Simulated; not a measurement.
# Rock-salt LaN

Calculation: r²SCAN (plane waves, PAW).

Numerical settings: plane-wave cutoff 500 eV, 14×14×14 k mesh, Fermi–Dirac smearing 0.05 eV, scalar-relativistic PAW data made under PBE.

Cell: relaxed at this level.

```yaml
volume_per_atom: 18.66 Å³/atom
lattice_constant_a: 5.305 Å
band_gap: 0.21 eV (on the SCF k mesh)
```

Spin–orbit coupling is not included.

Computed values are for the static lattice.

The program is a code for electronic structure.
